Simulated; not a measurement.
Start of a relaxation of TaC(111), Ta-ended-slab (7 atoms):

```yaml
crystal:
  lattice:
    - [3.15400, 0.00000, 0.00000]
    - [-1.57700, 2.73144, 0.00000]
    - [0.00000, 0.00000, 25.72500]
  atoms:
    - { symbol: Ta, position: [0.33333, 0.66667, 0.34985] }
    - { symbol: C, position: [0.66667, 0.33333, 0.39990] }
    - { symbol: Ta, position: [0.00000, 0.00000, 0.44995] }
    - { symbol: C, position: [0.33333, 0.66667, 0.50000] }
    - { symbol: Ta, position: [0.66667, 0.33333, 0.55005] }
    - { symbol: C, position: [0.00000, 0.00000, 0.60010] }
    - { symbol: Ta, position: [0.33333, 0.66667, 0.65015] }
```

The numbers are results of PBE+D3(BJ) (plane waves to 420 eV, PAW), not measurements. Scalar-relativistic, without spin–orbit coupling; the runs are not spin-polarised. Its k-point mesh 18×18×1, Fermi–Dirac width 0.05 eV.

Held fixed: cell quantities c, alpha, beta; free forces relaxed under 0.01 eV/Å.

Task: What does it relax into, and how much energy is released?

Result: The energy falls by 0.394 eV, and the end has space group P-3m1, which the start had and the run cannot lower.

```yaml
crystal:
  lattice:
    - [3.09665, 0.00000, 0.00000]
    - [-1.54832, 2.68178, 0.00000]
    - [0.00000, 0.00000, 25.72500]
  atoms:
    - { symbol: Ta, position: [0.33333, 0.66667, 0.35182] }
    - { symbol: C, position: [0.66667, 0.33333, 0.39757] }
    - { symbol: Ta, position: [0.00000, 0.00000, 0.44823] }
    - { symbol: C, position: [0.33333, 0.66667, 0.50000] }
    - { symbol: Ta, position: [0.66667, 0.33333, 0.55177] }
    - { symbol: C, position: [0.00000, 0.00000, 0.60243] }
    - { symbol: Ta, position: [0.33333, 0.66667, 0.64818] }
```
